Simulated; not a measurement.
**SnS: biaxial strain +1.64 %, plane normal [110], relaxed out of plane**

Consider SnS in the rock salt structure (space group Fm-3m, No. 225; a = 5.744 Å). Axes: x, y, z lie along the cube axes.

Now apply this change: tensile biaxial strain of 1.64 % in the plane normal to [110], as in epitaxy on a mismatched substrate; the out-of-plane cell vector and the atoms relax.

All numbers come from PBEsol, PAW, 420 eV (without spin-orbit coupling). k-mesh 10×10×10 (Γ-centred); smearing 0.05 eV (Fermi–Dirac).

| quantity | base | changed | shift |
|---|---|---|---|
| volume per atom | 23.69 Å³ | 24.15 Å³ | +0.46 Å³ |
| space group | Fm-3m (No. 225) | Immm (No. 71) | – |
| shortest interatomic distance | 2.872 Å | 2.877 Å | +0.005 Å |
| energy relative to the base (free energy F) | 0 meV/atom | +4.3 meV/atom | +4.3 meV/atom |
| out-of-plane strain | – | -1.32 % | – |
| ratio −ε⊥/ε∥ | – | 0.80 | – |
| mean in-plane stress (compression positive) | – | -1.7 GPa | – |

A biaxial case was relaxed in a doubled cell and then solved in the primitive one. Symmetry holds the atoms on their sites in both cells, and no phonon test of stability was made. The ground state of SnS is orthorhombic, not rock salt.
